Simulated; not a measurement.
```
Pt
1.0
    2.78449     0.00000     0.00000
   -1.39225     2.41144     0.00000
    0.00000     0.00000    21.08151
Pt
9
Direct
  0.00000   0.00000   0.00048
  0.66667   0.33333   0.11111
  0.33333   0.66667   0.22174
  0.66667   0.33333   0.33382
  0.33333   0.66667   0.44444
  0.00000   0.00000   0.55507
  0.33333   0.66667   0.66715
  0.00000   0.00000   0.77778
  0.66667   0.33333   0.88841
```

Computed with PBE (plane waves to 420 eV, PAW). Spin–orbit coupling is left out. Its k-point mesh 27×27×5, Fermi–Dirac width 0.1 eV.

Q: Which polytype is this, and how does it compare with the cubic form?

A: Pt 9R (hch), stacking ACBCBABAC, hexagonality 67 %, space group R-3m (a stacking that need not occur in nature); +41 meV/atom against 3C, layer spacing over a = 0.8412 (ideal 0.8165).
